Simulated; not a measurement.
The parent structure is InAgSe2 in the chalcopyrite structure (space group I-42d, No. 122; a = 6.061 Å, c = 11.886 Å). Axes: x, y, z lie along a, b, c of the conventional cell.

Level of theory: Kohn–Sham DFT with the PBEsol functional, run with PAW and 420 eV plane waves, spin-orbit coupling left out.

For the base:

The shortest interatomic distance is 2.606 Å.

Now apply this change: tensile biaxial strain of 4.40 % in the plane normal to [001], as in epitaxy on a mismatched substrate; the out-of-plane cell vector and the atoms relax.

**Question.** Predict the new out-of-plane strain.

**Answer.** The out-of-plane strain comes out as -6.87 %.

**Question.** Estimate the effect on the energy relative to the base.

**Answer.** The energy rises by 13 meV/atom.

**Question.** What happens to the shortest interatomic distance?

**Answer.** The shortest interatomic distance rises by 0.014 Å (2.606 Å → 2.620 Å).

Stability against distortions was not tested.
